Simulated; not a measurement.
A structure of (K,Na)(Nb,Ta)O3 alloy cell KNaNbTaO6 (perovskite start) off equilibrium:

```
CELL_PARAMETERS angstrom
      4.01752     4.04876     0.00301
     -4.02774     4.05900     0.00721
     -0.00419     0.01024     8.04362
ATOMIC_POSITIONS crystal
  K  0.99913 0.00239 0.00420
  K  0.99952 0.00280 0.50626
  Na 0.51620 0.53658 0.01296
  Na 0.51338 0.53121 0.52241
  Nb 0.49957 0.01538 0.25810
  Ta 0.50152 0.00907 0.75688
  Nb 0.00261 0.51287 0.25845
  Ta 0.00273 0.50583 0.75821
  O  0.50307 0.98200 0.99775
  O  0.49100 0.97560 0.50101
  O  0.98510 0.48517 0.99790
  O  0.00084 0.49167 0.50115
  O  0.25698 0.72377 0.24244
  O  0.24971 0.73441 0.75334
  O  0.73938 0.24111 0.25397
  O  0.74105 0.24343 0.74357
  O  0.23830 0.22652 0.24736
  O  0.24498 0.23821 0.75000
  O  0.74909 0.73647 0.25041
  O  0.74596 0.73907 0.74677
```

Method: PBE (plane waves to 420 eV, PAW). No spin–orbit coupling; the runs are not spin-polarised. Its k-point mesh 4×4×3, Fermi–Dirac width 0.01 eV.

Problem. What forces act on the atoms (eV/Å, in the order given), and what is the pressure?

Solution. 
```json
[
 {"atom": "K1", "Fx": "0.033", "Fy": "-0.041", "Fz": "-0.018"},
 {"atom": "K2", "Fx": "0.018", "Fy": "-0.042", "Fz": "-0.050"},
 {"atom": "Na3", "Fx": "0.007", "Fy": "-0.018", "Fz": "-0.011"},
 {"atom": "Na4", "Fx": "-0.005", "Fy": "-0.027", "Fz": "-0.046"},
 {"atom": "Nb5", "Fx": "-0.118", "Fy": "0.135", "Fz": "0.122"},
 {"atom": "Ta6", "Fx": "0.043", "Fy": "0.010", "Fz": "0.059"},
 {"atom": "Nb7", "Fx": "-0.144", "Fy": "0.258", "Fz": "0.114"},
 {"atom": "Ta8", "Fx": "-0.088", "Fy": "0.112", "Fz": "0.048"},
 {"atom": "O9", "Fx": "-0.087", "Fy": "0.062", "Fz": "0.245"},
 {"atom": "O10", "Fx": "-0.054", "Fy": "0.096", "Fz": "-0.482"},
 {"atom": "O11", "Fx": "-0.002", "Fy": "0.055", "Fz": "0.249"},
 {"atom": "O12", "Fx": "-0.004", "Fy": "0.020", "Fz": "-0.504"},
 {"atom": "O13", "Fx": "-0.107", "Fy": "-0.379", "Fz": "0.099"},
 {"atom": "O14", "Fx": "-0.001", "Fy": "-0.084", "Fz": "0.019"},
 {"atom": "O15", "Fx": "-0.079", "Fy": "-0.345", "Fz": "0.010"},
 {"atom": "O16", "Fx": "-0.026", "Fy": "-0.071", "Fz": "0.036"},
 {"atom": "O17", "Fx": "0.231", "Fy": "0.156", "Fz": "0.054"},
 {"atom": "O18", "Fx": "0.041", "Fy": "0.017", "Fz": "0.008"},
 {"atom": "O19", "Fx": "0.262", "Fy": "0.086", "Fz": "0.026"},
 {"atom": "O20", "Fx": "0.080", "Fy": "0.001", "Fz": "0.019"}
]
```

Pressure: -2.44 GPa.
